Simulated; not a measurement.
SiH3 on the 1x1 (10-10) surface of wurtzite ZnO (cut with top plane O + Zn), one in a 2x1 cell, energies for each (34.7 Å²). Energies are against SiH4(g) − ½ H2(g), without zero-point or thermal terms; each row is named by its start (#2, #3: further inequivalent places of a kind).

Host crystal: wurtzite ZnO, with a band gap (PBE, scalar-relativistic without spin-orbit coupling).

The numbers are results of PBE (plane waves to 420 eV, PAW), not measurements.

Slab: 36 atoms, 9.4 Å thick at the start under the adsorbate (thin: gaps and levels are the slab's own); k 3x4x1, smearing 0.01 eV, dipole-corrected; 16 atoms held, the rest relaxed; each run with such symmetry as its start has; spin-polarised, no spin-orbit, no U, no dispersion correction.

A negative adsorption energy means that the adsorbate is more stable on the surface than in its reference. With one SiH3 the cell has an odd number of electrons: at zero moment the spare one partly fills a band, so the covered slab is metallic although ZnO has a gap, and the energies hold for this coarse k-mesh and high coverage. Starts that drift may end in the same place. Heights count from the host atoms within 0.3 Å of the top one.

| starting site | E_ads (eV) | height (Å) | nearest host atom (Å) | bonded to | change of the vacuum step (eV) | lateral drift (Å) | moment (μB) |
|---|---|---|---|---|---|---|---|
| top O | -0.48 | 1.67 | O 1.68 | O | -1.54 | 0.5 | 0.0 |
| top Zn | -0.43 | 1.72 | O 1.70 | O | -1.32 | 2.1 | 0.0 |
| top Zn #2 | -0.48 | 1.67 | O 1.68 | O | -1.54 | 1.6 | 0.0 |
| over O at depth 0.9 Å (the adsorbate broke or entered a bond of the host) | 0.32 | 1.64 | O 1.70 | O | -0.58 | 0.8 | 0.0 |
| hollow O-O-Zn-Zn-Zn | -0.48 | 1.67 | O 1.68 | O | -1.55 | 2.3 | 0.0 |
| hollow beside O | -0.48 | 1.67 | O 1.68 | O | -1.54 | 1.4 | 0.0 |
| bridge Zn-Zn (span 3.3 Å) | -0.43 | 1.72 | O 1.70 | O | -1.34 | 2.7 | 0.0 |
| bridge Zn-Zn (span 3.3 Å) #2 | -0.48 | 1.67 | O 1.68 | O | -1.56 | 1.7 | 0.0 |
